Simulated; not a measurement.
cubic KMgF3 (1 1 0) on cubic KTaO3 (1 1 0) (film strained to the substrate, started from cuts of the bulks and a machine-learned relaxation; metallic at this level, with no gap by band count)

A periodic stack without vacuum, cubic KMgF3 (1 1 0) on cubic KTaO3 (1 1 0) (film strained to the substrate, started from cuts of the bulks and a machine-learned relaxation; metallic at this level, with no gap by band count): substrate slab K5Ta5O13, film K3Mg3F11, surface cells [[0, 1], [-1, 0]] and [[0, 1], [-1, 0]], film strained by -0.7 and -0.7 %, outermost planes KOTa/KOTa and F/F as cut, which need not be the usual terminations. They put both slabs off their formulas here, and by formal charges the stack has surplus electrons. These fill Ta-derived conduction states of the substrate and make the stack metallic, so this says nothing about a stoichiometric interface.

The start was prepared with a machine-learned potential, and the result is one local minimum, with the in-plane cell held and forces under 0.04 eV/Å; the film can end far from its bulk form.

The numbers are results of PBE (plane waves to 420 eV, PAW), not measurements. Scalar-relativistic, without spin–orbit coupling; the runs are not spin-polarised; PBE gaps are too small against experiment. Its k-point mesh 4×6×1, Fermi–Dirac width 0.05 eV.

- interface area = 22.9 Å²
- period = 23.45 Å
- gaps between the outermost planes at the two interfaces = 1.57 and 1.43 Å
- F–K contacts across the interfaces within 1.22 times the sum of covalent radii = 9, mean 3.00 Å
- F–Ta contacts across the interfaces within 1.22 times the sum of covalent radii = 4, mean 2.22 Å
- K–K contacts across the interfaces within 1.22 times the sum of covalent radii = 3, mean 3.85 Å
- K–Mg contacts across the interfaces within 1.22 times the sum of covalent radii = 2, mean 3.62 Å

```
CELL_PARAMETERS angstrom
      5.69141     0.00074     0.11027
      0.00060     4.02265    -0.25479
      2.35890    -2.51053    23.70932
ATOMIC_POSITIONS crystal
  K  0.26481 0.80586 0.03189
  Ta 0.76171 0.31192 0.03814
  O  0.76768 0.79984 0.02604
  K  0.70222 0.93182 0.15844
  Ta 0.20244 0.43136 0.15801
  O  0.98441 0.36423 0.09067
  O  0.48708 0.36425 0.09067
  O  0.20464 0.92687 0.15350
  K  0.14353 0.04996 0.27715
  Ta 0.64353 0.54998 0.27716
  O  0.42380 0.48848 0.21539
  O  0.92438 0.48851 0.21540
  O  0.64348 0.05009 0.27727
  K  0.58468 0.16864 0.39635
  Ta 0.08468 0.66862 0.39629
  O  0.86287 0.61186 0.33929
  O  0.36263 0.61180 0.33925
  O  0.08249 0.17302 0.40068
  K  0.02447 0.29043 0.51884
  Ta 0.52509 0.78860 0.51663
  O  0.30035 0.73648 0.46428
  O  0.80227 0.73666 0.46448
  O  0.52078 0.29779 0.52566
  K  0.94887 0.43429 0.65979
  Mg 0.44987 0.93272 0.65891
  F  0.25273 0.86473 0.59249
  F  0.71691 0.86621 0.59320
  F  0.44692 0.43793 0.66427
  K  0.38884 0.55548 0.78142
  Mg 0.88889 0.05540 0.78141
  F  0.67458 0.99285 0.71897
  F  0.16443 0.99257 0.71870
  F  0.88910 0.55510 0.78112
  K  0.82759 0.67901 0.90501
  Mg 0.32841 0.17742 0.90348
  F  0.10929 0.11627 0.84230
  F  0.60839 0.11638 0.84239
  F  0.32821 0.67767 0.90370
  F  0.55030 0.23878 0.96490
  F  0.04548 0.23891 0.96488
```
